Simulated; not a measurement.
Consider SrO in the rock salt structure (space group Fm-3m, No. 225; a = 5.195 Å). Axes: x, y, z lie along the cube axes.

(Cell as relaxed with PBE.)

Levels (PAW): PBE (420 eV, no spin-orbit coupling); PBEsol (420 eV, no spin-orbit coupling).

Each level relaxes its own structure.

```
base                      PBE    PBEsol
-------------------  --------  --------
volume per atom      17.53 Å³  16.80 Å³
lattice parameter a   5.195 Å   5.122 Å
band gap              3.33 eV   3.20 eV
```

One thing is altered: uniaxial stress, 1 GPa tension along z; all other stress components relax to zero.

```json
[
 {"quantity": "shortest interatomic distance", "PBE": "2.593 Å", "PBEsol": "[?]"},
 {"quantity": "valley order (the lowest conduction-band minima on the path, energy above the VBM, named in the base's zone)", "PBE": "X along [100] 3.31 eV; X along [001] 3.34 eV; Γ 3.75 eV", "PBEsol": "[?]"},
 {"quantity": "shift of the gap caused by the change", "PBE": "-0.02 eV", "PBEsol": "[?]"},
 {"quantity": "valence-band top at Γ (three highest levels, from the VBM)", "PBE": "0.00, 0.00, -0.03 eV", "PBEsol": "[?]"}
]
```

Given the PBE results, estimate those of PBEsol.


- shortest interatomic distance, PBEsol: 2.558 Å
- valley order (the lowest conduction-band minima on the path, energy above the VBM, named in the base's zone), PBEsol: X along [100] 3.18 eV; X along [001] 3.21 eV; Γ 3.89 eV
- shift of the gap caused by the change, PBEsol: -0.02 eV
- valence-band top at Γ (three highest levels, from the VBM), PBEsol: 0.00, 0.00, -0.03 eV

PBE's shortest interatomic distance lies 0.035 Å above PBEsol's (1.4 %); both order the valleys alike; the two agree on the shift of the gap caused by the change and valence-band top at Γ. Neither level is exact; PBEsol is the comparison here, not a measurement.

Load acts through the strain it causes; cell and atoms are relaxed under it. Beyond what the load breaks, stability against distortions was not tested.
